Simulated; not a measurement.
The parent structure is CdTe in the zinc blende structure (space group F-43m, No. 216).

```
CdTe
1.0
    0.00000     3.30902     3.30902
    3.30902     0.00000     3.30902
    3.30902     3.30902     0.00000
Te Cd
1 1
Cartesian
  4.96354   4.96354   4.96354
  0.00000   0.00000   0.00000
```

The other end (x = 1) is HgTe in the zinc blende structure (space group F-43m, No. 216): 36.77 Å³/atom, gap zero.

Level of theory: PBE, PAW, 420 eV (without spin-orbit coupling).

Hg replaces a fraction x of Cd; each row is one arrangement (x, atoms in the cell, starting space group or random), fully relaxed.

One change was made to it. Results:

| quantity | base | after |
|---|---|---|
| mean first-shell distances | – | Cd–Te 2.868 Å (end compound 2.866 Å), Hg–Te 2.878 Å (end compound 2.880 Å) |
| deviation of the volume from the linear (Vegard-type) interpolation | – | 0.0 % |
| band gap | 0.59 eV | zero |

Name the change that was made.
(A) x(Hg) = 0.5, 8 atoms, Pmn2_1
(B) x(Hg) = 0.25, 8 atoms, Pmm2
(C) x(Hg) = 0.25, 8 atoms, P-43m

A, x(Hg) = 0.5, 8 atoms, Pmn2_1. For comparison, the band gap in the other runs: x(Hg) = 0.25, 8 atoms, P-43m gives 0.18 eV; x(Hg) = 0.25, 8 atoms, Pmm2 gives 0.18 eV.

Each cell is one ordered arrangement of few atoms, which overstates ordering effects compared with a random alloy. Spin-orbit coupling, missing from the scalar runs, can matter with Hg and Te. Stability against distortions was not tested. The final runs are not spin-polarised. Gaps under 0.05 eV, about the width of the smearing, are given as zero. A zero or small gap of CdHgTe2, HgTe and Cd3HgTe4 can be the functional's error rather than a property of the material.
